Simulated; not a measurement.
Base system: CsSnBr3 in the cubic perovskite structure (space group Pm-3m, No. 221; a = 5.8288 Å).

Computed with r2SCAN, no SOC.

Before the change:

The lattice parameter a comes out as 5.829 Å. The electron mass comes out as 0.046, 0.82, 0.82 mₑ (at R).

Modification: full substitution Sn → Ge; the structure is relaxed again.

Tabulated Pauling electronegativity and covalent radius: Sn 1.96, 1.39 Å; Ge 2.01, 1.20 Å.

Task: Predict the new lattice parameter a.

Result: The lattice parameter a decreases by 0.285 Å to 5.544 Å.

Task: Estimate the effect on the electron mass.

Result: The electron mass (degenerate bands, along [100]) becomes 0.046, 0.85, 0.85 mₑ (at R) (base: 0.046, 0.82, 0.82 mₑ (at R)).

The levels and masses belong to the bands next to the band gap. Masses are band curvatures over ±0.01 Å⁻¹ around the edge. Stability against distortions was not tested. For CsGeBr3 in this form, whether it has been made was not checked. Many cubic perovskites are stable only at high temperature; tilts and polar distortions were not tested.
